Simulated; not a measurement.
An input (r2SCAN, PAW, cutoff 500 eV, without spin-orbit coupling):

Input:
```yaml
crystal:
  lattice:
    - [3.8419156896, 0, 0]
    - [0, 3.8419156896, 0]
    - [0, 0, 4.487073086]
  atoms:
    - { symbol: Ti, position: [0.5, 0.5, 0.475059411] }
    - { symbol: Pb, position: [0, 0, 0.0236121724] }
    - { symbol: O, position: [0.5, 0.5, 0.8631135033] }
    - { symbol: O, position: [0.5, 0, 0.3721074567] }
    - { symbol: O, position: [0, 0.5, 0.3721074567] }
basis: { ecutwfc: 500, ecutrho_ratio: 4, xc_grid: 4, fft_grid_basis: typed }
kpoints: { mp_grid: { grid: [12, 12, 11] } }
hamiltonian:
  xc: r2scan
  dispersion: none
  pseudopotentials: { kind: paw }
total_charge: 0.463614
scf: { occupations: { method: fermi_dirac, width: 0.0259 }, convergence: { dr2_threshold: 0.0000000005 } }
relax: { f_tol: 0.005, max_steps: 30 }
output: { forces: true, stress: true }
checkpoint: { write: state.ck, write_every: 1000 }
```

Q: Which symmetry and how many k-points will the program report, and about how many plane waves at Γ?

A: Space group P4mm (ITA 99) with 8 operations, k-points 168 of 1584, and 1685 plane waves at Γ.

Charged cell with a jellium background: band edges are those of the host's band count, energies are not comparable with the neutral cell, and many-body gap narrowing is missing. Whether these cells are dynamically stable was not tested. All final runs are without spin polarisation. The cell was made from PbTiO3 (space group P4mm, No. 99) by this change: holes 7.0×10^21 cm⁻³.
